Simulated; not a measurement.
We consider SiF4 (I-43m, No. 217), described by PBEsol (plane waves, PAW).

Run with plane-wave cutoff 520 eV, 10×10×10 k mesh, Fermi–Dirac smearing 0.01 eV, scalar-relativistic PAW data made under PBE.

The cell has the measured lattice parameters. Conventional cell: a = 5.4586 Å, b = 5.4586 Å, c = 5.4586 Å, α = 90.00°, β = 90.00°, γ = 90.00°.

```
F4Si
1.0
   -2.72929     2.72929     2.72929
    2.72929    -2.72929     2.72929
    2.72929     2.72929    -2.72929
Si F
1 4
Cartesian
  0.00000   0.00000   0.00000
  1.82862   1.82862   1.82862
  0.90067   0.90067  -0.90067
  0.90067  -0.90067   0.90067
 -0.90067   0.90067   0.90067
```

List the 17 lowest band energies at Γ above −25 eV (eV, relative to the valence band maximum), grouping those that round alike.

At Γ: -21.38, -20.25 (×3), -4.67, -3.31 (×3), -1.13 (×2), -0.88 (×3), -0.55 (×3), 7.96.

Note: cell and atoms aren't relaxed at this level (largest force 0.22 eV/Å, pressure 2.0 GPa).
